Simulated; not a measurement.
Input and output of a self-consistent single point for a (001) slab of YSn (cut from a parent of space group no. 221; 6 atoms in the cell) (unnamed code).

Method of the run: PBEsol, default PAW files made with PBE (plane waves; the unnamed code).

```yaml
crystal:
  lattice:
    - [3.80030, 0.00000, 0.00000]
    - [0.00000, 3.80030, 0.00000]
    - [0.00000, 0.00000, 21.50070]
  atoms:
    - { symbol: Y, position: [0.50000, 0.50000, 0.27906] }
    - { symbol: Y, position: [0.50000, 0.50000, 0.45581] }
    - { symbol: Y, position: [0.50000, 0.50000, 0.63257] }
    - { symbol: Sn, position: [0.00000, 0.00000, 0.36744] }
    - { symbol: Sn, position: [0.00000, 0.00000, 0.54419] }
    - { symbol: Sn, position: [0.00000, 0.00000, 0.72094] }
```

Reference input (self-consistent single point, DFT, PBEsol, plane waves, default PAW files made with PBE): basis.ecutwfc = 420 eV; kpoints.mp_grid.grid = 5 5 1; hamiltonian.xc = pbesol; hamiltonian.pseudopotentials = {kind: paw} (the program's default PAW files); scf.occupations.method = gaussian; scf.occupations.width = 0.272 eV. This run's input differs from it in these lines:

Unnamed-code input:
```diff
@@ -13,3 +13,3 @@
 basis:
-  ecutwfc: 420.0
+  ecutwfc: 170.0
 kpoints:
```

Output (repeated stretches shortened):

```
SCF iter   1: F=—  HF=-29182.826599 eV  |F-HF|=—  |Δ(HF+E_count)|=         —  Δρ=7.02e-2  dr2=1.02e1  ethr=1.77e-3  ⟨swp⟩=6.2  Hψ=1109  notcnv=0
all-band conjugate gradients solve this SCF's bands
preconditioner: auto → LDOS
SCF iter   2: F=—  HF=-29178.835390 eV  |F-HF|=—  |Δ(HF+E_count)|=    3.99e0  Δρ=3.49e-2  dr2=5.81e0  ethr=1.77e-3  ⟨swp⟩=3.0  Hψ=831  notcnv=0
   [... lines left out ...]
SCF iter   7: F=—  HF=-29176.520702 eV  |F-HF|=—  |Δ(HF+E_count)|=   1.23e-4  Δρ=4.40e-5  dr2=1.54e-5  ethr=7.87e-8  ⟨swp⟩=2.0  Hψ=466  notcnv=0
SCF iter   8: F=—  HF=-29176.520704 eV  |F-HF|=—  |Δ(HF+E_count)|=   2.07e-6  Δρ=1.08e-5  dr2=1.96e-6  ethr=2.06e-8  ⟨swp⟩=2.5  Hψ=463  notcnv=0
SCF iter   9: F=—  HF=-29176.520705 eV  |F-HF|=—  |Δ(HF+E_count)|=   4.87e-7  Δρ=3.64e-6  dr2=1.91e-7  ethr=2.62e-9  ⟨swp⟩=2.2  Hψ=299  notcnv=0
SCF iter  10: F=-29176.520705 eV  HF=-29176.520705 eV  |F-HF|=7.50e-9  |Δ(HF+E_count)|=   2.56e-8  Δρ=1.52e-6  dr2=1.59e-8  ethr=1.33e-10  ⟨swp⟩=7.2  Hψ=1149  notcnv=0
SCF 1 converged in 10 iterations: F = -29176.520705 eV  dr2 = 1.59e-8
Free energy (F): -29176.520705 eV
Internal energy: -29176.263889 eV  (E = F + TS)
E sigma→0 (E₀):  -29176.392297 eV
Entropy (-TS):   -0.256815 eV (-42.803 meV/atom)
Fermi energy:    4.362191 eV
--- Forces (eV/Å), atoms counted from 1 ---
  atom   1  Y      0.00000000     0.00000000     0.40955313
  atom   2  Y      0.00000000     0.00000000     0.10344539
  atom   3  Y      0.00000000     0.00000000     0.19044492
  atom   4  Sn    -0.00000000     0.00000000    -0.66164051
  atom   5  Sn     0.00000000     0.00000000     0.15009149
  atom   6  Sn    -0.00000000     0.00000000    -0.19165484
--- Stress (GPa, compression-positive) ---
       -0.026244       0.000000      -0.000000
        0.000000      -0.026244       0.000000
       -0.000000       0.000000      -0.340370
  P = ⅓ Tr σ = -0.1310 GPa (-1.310 kbar)
  The stress holds the Pulay correction. Without it, at fixed plane waves, as pw.x and ABINIT print it: P = -143.2967 GPa
```

The run converged in 10 iterations. Against the reference run the free energy goes up by 9.94 eV/atom and the forces change strongly. The largest one looks almost the same (0.652 to 0.662 eV/Å) only because it moves from atom 1 (Y) to atom 4 (Sn): on atom 1 the force falls from 0.652 to 0.410 eV/Å, and on atom 6 (Sn) from 0.639 to 0.192 eV/Å in size.

The starting cell comes from a database of computed structures (which also holds hypothetical and non-ambient phases and stackings), without a prior relaxation at this level. The slab is cut from that crystal, and its faces are unrelaxed. The two faces of this cut differ, and no dipole correction was used. The cutoff lies below the one recommended for these files.
